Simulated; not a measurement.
Element substitutions in BaZrO3

Base system: BaZrO₃ (space group I4/mcm, No. 140; a = 5.897 Å, c = 8.380 Å; a cell from a computed database, its experimental status unchecked).

Each row replaces one element on all its sites; cell and atoms are relaxed.

Method: PBEsol, PAW, 420 eV (without spin-orbit coupling).

| change | volume per atom | space group | band gap |
|---|---|---|---|
| base | 14.57 Å³ | I4/mcm (No. 140) | 3.26 eV |
| O → N | 15.95 Å³ | Pm-3m (No. 221) | zero |
| O → Se | 27.37 Å³ | I4/mcm (No. 140) | 0.53 eV |
| O → S | 24.15 Å³ | I4/mcm (No. 140) | 0.95 eV |

The magnetic state is the one reached from the starting moments; the real material's order can differ, and small cells can't hold many antiferromagnetic ones. Stability against distortions was not tested. As relaxed here, BaZrN3, BaZrSe3 and BaZrS3 are hypothetical phases, not in the database extracts checked.
